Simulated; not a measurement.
**Worked example: self-consistent single point of ZnS (P6_3mc, 20 atoms in the cell) in the unnamed code**

Method of the run: PBE, PAW files (plane waves; the unnamed code).

The input file:

Unnamed-code input:
```yaml
crystal:
  lattice:
    - [3.86100300, 0.00000000, 0.00000000]
    - [-1.93050200, 3.34372700, 0.00000000]
    - [0.00000000, 0.00000000, 31.58150800]
  atoms:
    - { symbol: Zn, position_ang: [1.93050326, 1.11457455, 6.31630160] }
    - { symbol: Zn, position_ang: [-0.00000226, 2.22915245, 22.10705560] }
    - { symbol: Zn, position_ang: [0.00000000, 0.00000000, 25.26520640] }
    - { symbol: Zn, position_ang: [0.00000000, 0.00000000, 9.47445240] }
    - { symbol: Zn, position_ang: [1.93050326, 1.11457455, 28.42335720] }
    - { symbol: Zn, position_ang: [-0.00000226, 2.22915245, 12.63260320] }
    - { symbol: Zn, position_ang: [-0.00000226, 2.22915245, 3.16130895] }
    - { symbol: Zn, position_ang: [1.93050326, 1.11457455, 18.95206295] }
    - { symbol: Zn, position_ang: [0.00000000, 0.00000000, 0.00315815] }
    - { symbol: Zn, position_ang: [0.00000000, 0.00000000, 15.79391215] }
    - { symbol: S, position_ang: [1.93050326, 1.11457455, 8.68175655] }
    - { symbol: S, position_ang: [-0.00000226, 2.22915245, 24.47251055] }
    - { symbol: S, position_ang: [0.00000000, 0.00000000, 2.36861310] }
    - { symbol: S, position_ang: [0.00000000, 0.00000000, 18.15936710] }
    - { symbol: S, position_ang: [1.93050326, 1.11457455, 21.31751790] }
    - { symbol: S, position_ang: [-0.00000226, 2.22915245, 5.52676390] }
    - { symbol: S, position_ang: [0.00000000, 0.00000000, 27.63066135] }
    - { symbol: S, position_ang: [0.00000000, 0.00000000, 11.83990735] }
    - { symbol: S, position_ang: [-0.00000226, 2.22915245, 15.00437445] }
    - { symbol: S, position_ang: [1.93050326, 1.11457455, 30.79512845] }
basis:
  ecutwfc: 30.9 Ry
kpoints:
  mp_grid: { grid: [10, 10, 1] }
hamiltonian:
  xc: pbe
  pseudopotentials: { paw: { folder: ./paw }, kind: paw }
scf:
  occupations: { method: fixed }
output:
  forces: true
  eigenvalues: true
  stress: true
```

Output (repeated stretches shortened):

```
WARN the atoms were moved onto the symmetric positions of the space group found under crystal.symmetry.tolerance 1.0e-5 (fractional …
WARN dft: RAYON_NUM_THREADS=1 ignored (pool sized by the plan → 1); use --threads N
Pseudopotentials: kind: paw
Pseudopotential: Zn, paw, valence charge 12
Pseudopotential: S, paw, valence charge 6
Crystal: 20 atoms, lattice volume = 407.722 Å³
Basis set: ecut = 420.4159175005146 eV, 8061 PW (Γ), exchange–correlation on 54×54×432 points (8 copies of the dense FFT grid, shifted against one another)
Bands: 110, of which v1, the nominal top of the filled ones, is band 90 counted from 1 (89 counted from 0)
Symmetry: 12 space group operations
Space group: P63mc (ITA 186), of the structure as read, at distance tolerance 7.4e-5 Å
k-points: 14 of 100
Initial density: superposition of atomic densities (chi_scale 0.1, normalization cell, long waves kept (reshape's long-wave potential 0.00 eV rms))
Initial wavefunctions: pseudopotential atomic-orbital guess
Eigensolver: davidson
Functional: x = pbe(κ = 0.804, μ = 0.2195149727645171), c = pbe(β = 0.06672455060314922)
SCF iter   1: F=—  HF=-42228.281117 eV  |F-HF|=—  |Δ(HF+E_count)|=         —  Δρ=4.11e-2  dr2=4.10e0  ethr=3.10e-3  ⟨swp⟩=4.9  Hψ=6383  notcnv=0  defer=207
all-band conjugate gradients solve this SCF's bands
preconditioner: auto → Resta (q_TF=auto, 2.381 Å⁻¹)
SCF iter   2: F=—  HF=-42227.461038 eV  |F-HF|=—  |Δ(HF+E_count)|=   8.20e-1  Δρ=1.58e-2  dr2=8.52e-1  ethr=2.28e-3  ⟨swp⟩=2.0  Hψ=2938  notcnv=0  defer=237
SCF iter   3: F=—  HF=-42227.360330 eV  |F-HF|=—  |Δ(HF+E_count)|=   1.01e-1  Δρ=1.07e-2  dr2=3.01e-1  ethr=4.73e-4  ⟨swp⟩=2.0  Hψ=2503  notcnv=0  defer=244
SCF iter   4: F=—  HF=-42227.321012 eV  |F-HF|=—  |Δ(HF+E_count)|=   3.93e-2  Δρ=3.10e-3  dr2=2.71e-2  ethr=1.67e-4  ⟨swp⟩=2.0  Hψ=2927  notcnv=0  defer=251
SCF iter   5: F=—  HF=-42227.337556 eV  |F-HF|=—  |Δ(HF+E_count)|=   1.65e-2  Δρ=4.85e-4  dr2=1.23e-3  ethr=1.50e-5  ⟨swp⟩=3.1  Hψ=2569  notcnv=0  defer=251
SCF iter   6: F=—  HF=-42227.339849 eV  |F-HF|=—  |Δ(HF+E_count)|=   2.29e-3  Δρ=2.75e-4  dr2=3.34e-4  ethr=6.82e-7  ⟨swp⟩=2.0  Hψ=2548  notcnv=0  defer=252
SCF iter   7: F=—  HF=-42227.340366 eV  |F-HF|=—  |Δ(HF+E_count)|=   5.17e-4  Δρ=1.19e-4  dr2=2.63e-5  ethr=1.85e-7  ⟨swp⟩=2.0  Hψ=2635  notcnv=0  defer=252
SCF iter   8: F=—  HF=-42227.340507 eV  |F-HF|=—  |Δ(HF+E_count)|=   1.41e-4  Δρ=8.57e-5  dr2=1.41e-5  ethr=1.46e-8  ⟨swp⟩=2.0  Hψ=2621  notcnv=0  defer=208
SCF iter   9: F=—  HF=-42227.340504 eV  |F-HF|=—  |Δ(HF+E_count)|=   3.20e-6  Δρ=1.37e-5  dr2=5.49e-7  ethr=7.83e-9  ⟨swp⟩=2.0  Hψ=2459  notcnv=0  defer=208
SCF iter  10: F=-42227.340505 eV  HF=-42227.340505 eV  |F-HF|=1.42e-7  |Δ(HF+E_count)|=   8.89e-7  Δρ=3.44e-6  dr2=6.28e-8  ethr=5.56e-11  ⟨swp⟩=19.6  Hψ=11471  notcnv=0
SCF 1 converged in 10 iterations: F = -42227.340505 eV  dr2 = 6.28e-8
SCF converged after 10 iterations
Free energy (F): -42227.340505 eV
Harris-Foulkes:  -42227.340505 eV  (|F-HF|=1.42e-7)
Internal energy: -42227.340505 eV  (E = F + TS)
E sigma→0 (E₀):  -42227.340505 eV
Fermi energy:    5.357452 eV
--- Per-component energies (eV) ---
  E_band       = -8.289509
  E_kinetic    = 2522.646364
  E_local      = -22892.864962  (includes V_loc(G=0)·N_el)
  E_nonlocal   = 8549.590337
  E_hartree    = 8722.949948
  E_xc         = -1669.526595
  E_vxc        = -1331.902454  (∫ρ·V_xc dr)
  E_paw        = -25065.900855  (= ΣΔE_a)
  E_vpaw       = -4301.663182  (= ΣTr[D̂ρ^β])
  E_aug_tail   = -0.002494  (compensation charges beyond the density's cutoff)
  E_ewald      = -12394.232249
  E_smearing   = -0.000000  (= −TS)
  E_closure    = 0.000000  (closes the sum)
  Σ components = -42227.340505   (vs F -42227.340505, Δ=0.00e0)
--- Forces (eV/Å), atoms counted from 1 ---
  atom   1  Zn    -0.00000000    -0.00000000    -0.00134735
  atom   2  Zn     0.00000000     0.00000000    -0.00134735
  atom   3  Zn     0.00000000     0.00000000    -0.01251180
  atom   4  Zn    -0.00000000    -0.00000000    -0.01251180
  atom   5  Zn     0.00000000     0.00000000     0.01352033
  atom   6  Zn     0.00000000    -0.00000000     0.01352033
  atom   7  Zn     0.00000000    -0.00000000    -0.01307978
  atom   8  Zn     0.00000000     0.00000000    -0.01307978
  atom   9  Zn     0.00000000    -0.00000000     0.00320618
  atom  10  Zn    -0.00000000     0.00000000     0.00320618
  atom  11  S     -0.00000000     0.00000000     0.01572427
  atom  12  S     -0.00000000    -0.00000000     0.01572427
  atom  13  S     -0.00000000     0.00000000     0.01178032
  atom  14  S      0.00000000    -0.00000000     0.01178032
  atom  15  S     -0.00000000     0.00000000    -0.00079132
  atom  16  S      0.00000000     0.00000000    -0.00079132
  atom  17  S      0.00000000    -0.00000000    -0.00513490
  atom  18  S      0.00000000     0.00000000    -0.00513490
  atom  19  S     -0.00000000     0.00000000    -0.01138150
  atom  20  S      0.00000000    -0.00000000    -0.01138150
  max |Σ_I F_I| component: 3.11e-5 eV/Å
--- Stress (GPa, compression-positive) ---
       -0.704427      -0.000000      -0.000000
       -0.000000      -0.704427       0.000000
       -0.000000       0.000000      -0.783215
  P = ⅓ Tr σ = -0.7307 GPa (-7.307 kbar)
  The stress holds the Pulay correction. Without it, at fixed plane waves, as pw.x and ABINIT print it: P = -0.8063 GPa
--- Band table (eV; the first three rows and the last of 14) ---
  k-point 0: bands = ["-7.5754", "-7.5084", "-7.4985", "-7.3092", "-7.3020", "-7.0423", "-7.0344", "-6.8046", "-6.7936", "-6.7010", "-0.8662", "-0.8633", "-0.8593", "-0.8593", "-0.8541", "-0.8541", "-0.8537", "-0.8419", "-0.8390", "-0.8390", [...]
  k-point 1: bands = ["-7.5113", "-7.4462", "-7.4363", "-7.2525", "-7.2453", "-6.9941", "-6.9862", "-6.7651", "-6.7541", "-6.6655", "-0.8709", "-0.8688", "-0.8587", "-0.8545", "-0.8483", "-0.8466", "-0.8424", "-0.8409", "-0.8309", "-0.8262", [...]
  k-point 2: bands = ["-7.3320", "-7.2728", "-7.2629", "-7.0967", "-7.0891", "-6.8643", "-6.8566", "-6.6620", "-6.6510", "-6.5742", "-0.8839", "-0.8801", "-0.8562", "-0.8470", "-0.8318", "-0.8178", "-0.8150", "-0.8079", "-0.8029", "-0.7953", [...]
  k-point 13: bands = ["-6.5553", "-6.5464", "-6.5375", "-6.5130", "-6.5040", "-6.4725", "-6.4679", "-6.4457", "-6.4352", "-6.4289", "-0.7794", "-0.7765", "-0.7549", "-0.7501", "-0.7485", "-0.7453", "-0.7405", "-0.7322", "-0.6960", "-0.6953", [...]
```

The run converged in 10 iterations.

The starting cell comes from a database of computed structures (which also holds hypothetical and non-ambient phases and stackings), without a prior relaxation at this level. Its lattice was rescaled by a random factor within 2.5 % of one. The unnamed code's pressure includes its estimate of the finite-basis (Pulay) stress.
